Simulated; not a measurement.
Band-edge transport in semiconductors and insulators: TiPbO3 (Pm-3m) under several functionals (unnamed code without spin-orbit coupling). The PBE cell:

```cif
data_O3PbTi
_chemical_formula_sum 'Ti1 Pb1 O3'
_space_group_name_H-M_alt 'Pm-3m'
_space_group_IT_number 221
_space_group_name_Hall '-P 4 2 3'
_cell_length_a 3.96652
_cell_length_b 3.96652
_cell_length_c 3.96652
_cell_angle_alpha 90.000
_cell_angle_beta 90.000
_cell_angle_gamma 90.000
loop_
_atom_site_label
_atom_site_type_symbol
_atom_site_symmetry_multiplicity
_atom_site_Wyckoff_symbol
_atom_site_fract_x
_atom_site_fract_y
_atom_site_fract_z
_atom_site_occupancy
Ti1 Ti 1 b 0.50000 0.50000 0.50000 1
Pb1 Pb 1 a 0.00000 0.00000 0.00000 1
O1 O 3 c 0.00000 0.50000 0.50000 1
```

```json
[
 {"Functional": "PBE", "cell relaxed with": "PBE", "volume (Å³/atom)": "12.48", "band gap": "1.65 eV", "electron conductivity mass": "0.74 mₑ", "hole conductivity mass": "0.49 mₑ", "Seebeck coefficient, n-type 1e19 cm⁻³": "-485 μV/K"},
 {"Functional": "PBEsol", "cell relaxed with": "PBEsol", "volume (Å³/atom)": "12.04", "band gap": "1.57 eV", "electron conductivity mass": "0.69 mₑ", "hole conductivity mass": "0.45 mₑ", "Seebeck coefficient, n-type 1e19 cm⁻³": "-481 μV/K"},
 {"Functional": "r2SCAN", "cell relaxed with": "PBEsol", "volume (Å³/atom)": "12.04", "band gap": "1.91 eV", "electron conductivity mass": "0.75 mₑ", "hole conductivity mass": "0.48 mₑ", "Seebeck coefficient, n-type 1e19 cm⁻³": "-487 μV/K"}
]
```

For the band gap, PBE gives 1.65 eV and r2SCAN 1.91 eV: PBE lies 13 % below.

The PBE and r2SCAN rows stand on cells whose volumes differ by 3.7 %, so the difference holds the effect of the cell as well as that of the functional.

Masses are for dilute carriers at 300 K, harmonic means over directions unless an axis is named. Seebeck coefficients are for the stated density at 300 K, with one relaxation time for all states and whether or not that doping can be reached. Spin-orbit coupling is left out; without it the gap and masses of crystals with these elements can be far off.

TiPbO3 (Pm-3m) is not the form stable at room temperature and pressure; it is a metastable, high-pressure, high- or low-temperature or hypothetical form.
